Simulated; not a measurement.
CdTe: band gap against strain

CdTe (zinc blende, F-43m, 34.150 Å³/atom at rest) under an equal strain ε in the (111) plane with the normal axis free, as in a coherent film. PBEsol in a plane-wave DFT program (PAW, default set), 420 eV, 9×9×9 Γ-centred mesh, Fermi-Dirac smearing 0.05 eV; ions are relaxed within the symmetry of each cell. Gaps are the smallest over the k-mesh and a band path, without spin-orbit coupling; in all rows the valence edge lies at Γ and the conduction edge at Γ.

Here s stands for strain and Eg for gap.

```
strain (%)  gap (eV)
----------  --------
-2.50              ?
-1.25          0.645
-0.83          0.648
-0.42          0.649
0.00           0.650
```

The 4 complete rows are fitted with a straight line, Eg against s. Means: s -0.62500, Eg 0.6480. About the means, the sum of products is 0.0033300 and the sum of squares of s is 0.86530; the slope is their ratio. Least squares gives Eg = 0.6504 + 0.00385·s. Residuals (row less fit): -0.0006, 0.0008, 0.0002, -0.0004; standard error 0.0008 (degrees of freedom: 2). Over these rows the gap moves by 0.39 ± 0.08 eV per unit strain.

Problem. What does the fit predict for Eg at s = -2.50, and how far is the calculated value from it?

Solution. Eg = 0.6504 + 0.00385 × (-2.50) = 0.6408 eV. The calculation gives 0.617 eV, 0.0238 eV below the prediction (72.1 % of the range of Eg in the table). The row lies outside the fitted rows, so this is an extrapolation. From the scatter of the fitted rows alone, a prediction at this place has a standard error of 0.0018 eV, so the miss is 13.2 times that.

One order more, fitted to all 7 runs of the series, follows each within 0.001, so the miss is the next term of a smooth law. Spin-orbit coupling is left out, which can shift this property for CdTe. Rows are the converged runs of the series near zero and its far end; series whose fitted rows scatter by over a few per cent of the range, as at a crossing or softening among them, aren't shown in this form. Most that stay on the fit to the last digits aren't either.
